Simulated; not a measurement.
Starting structure for the (0001) surface of hcp Hf, one row in 2 of the top plane missing (bottom of the slab: a bare face, its two planes held).

```xyz
11
Lattice="3.2049 0.0000 0.0000 -3.2049 5.5510 0.0000 0.0000 0.0000 29.0000" Properties=species:S:1:pos:R:3 pbc="T T T"
Hf     1.6024     0.9252     8.1659
Hf     0.0000     3.7006     8.1659
Hf     0.0000     1.8503    10.6996
Hf    -1.6024     4.6258    10.6996
Hf     1.6024     0.9252    13.2332
Hf     0.0000     3.7006    13.2332
Hf     0.0000     1.8503    15.7668
Hf    -1.6024     4.6258    15.7668
Hf     1.6024     0.9252    18.3004
Hf     0.0000     3.7006    18.3004
Hf    -1.6024     4.6258    20.8341
```

Method: PBE (plane waves to 420 eV, PAW).

Model: 11-atom slab, 12.7 Å thick at the start, 13x7x1 mesh, Fermi-Dirac 0.1 eV, dipole correction, 4 atoms held, the rest relaxed; no symmetry held; no spin, no spin-orbit, no U. Held atoms (counted from 1): 1, 2, 3, 4.

### Question
Which atoms move most when this structure relaxes, how far, and what energy is gained?

### Answer
the energy falls by 0.47 eV. It is one candidate, not shown to be the stable structure of the face. Moves over a fifth of the largest (Å, atoms counted from 1):

```tsv
atom	Δx	Δy	Δz
Hf11	0.00	-0.83	-0.33
Hf9	0.00	0.06	0.22
```

Path of the relaxation:

| step | E − E_final (eV) | largest force component (eV/Å) |
|---|---|---|
| 1 | 0.470 | 1.179 |
| 2 | 0.260 | 0.306 |
| 3 | 0.149 | 0.368 |
| 4 | 0.050 | 0.278 |
| 5 | 0.009 | 0.125 |
| 6 | 0.002 | 0.081 |
| 7 | 0.001 | 0.039 |
| 8 | 0.000 | 0.007 |
